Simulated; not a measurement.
The starting structures come from a database of crystals and need not be the phases stable at ambient conditions.

The decay constant κ of evanescent states in the gap governs leakage through a thin film.

Here is the system:

```
Zn2GeO4
1.0
    5.97835     0.00000     0.00000
    0.00000     5.97835     0.00000
    0.00000     0.00000     8.32848
Zn Ge O
8 4 16
Direct
  0.75798   0.00000   0.25000
  0.00000   0.75798   0.00000
  0.24202   0.00000   0.75000
  0.00000   0.24202   0.50000
  0.74825   0.74825   0.62500
  0.25175   0.74825   0.37500
  0.25175   0.25175   0.12500
  0.74825   0.25175   0.87500
  0.50000   0.75333   0.00000
  0.24667   0.50000   0.75000
  0.50000   0.24667   0.50000
  0.75333   0.50000   0.25000
  0.72974   0.96877   0.99678
  0.03123   0.72974   0.74678
  0.27026   0.03123   0.49678
  0.96877   0.27026   0.24678
  0.72974   0.03123   0.50322
  0.03123   0.27026   0.75322
  0.27026   0.96877   0.00322
  0.96877   0.72974   0.25322
  0.73023   0.51857   0.01904
  0.48143   0.73023   0.76904
  0.26977   0.48143   0.51904
  0.51857   0.26977   0.26904
  0.73023   0.48143   0.48096
  0.48143   0.26977   0.73096
  0.26977   0.51857   0.98096
  0.51857   0.73023   0.23096
```

Space group of this cell: P4_322. The cell was relaxed by PBE-D3(BJ); by r2SCAN its mean pressure is -4.7 GPa.

Transport runs along the normal of the first two printed cell vectors, the (001) plane of the conventional cell.

The gap is the functional's own, uncorrected, and κ follows it; spin-orbit coupling is left out. Mid-gap values are interpolated between the computed energies.

Problem. Compute, with r2SCAN, the band gap and the smallest decay constant κ at mid-gap.

Solution. Gap 2.26 eV on a 6×6×4 mesh; κ = 0.229 1/Å, at the zone centre.
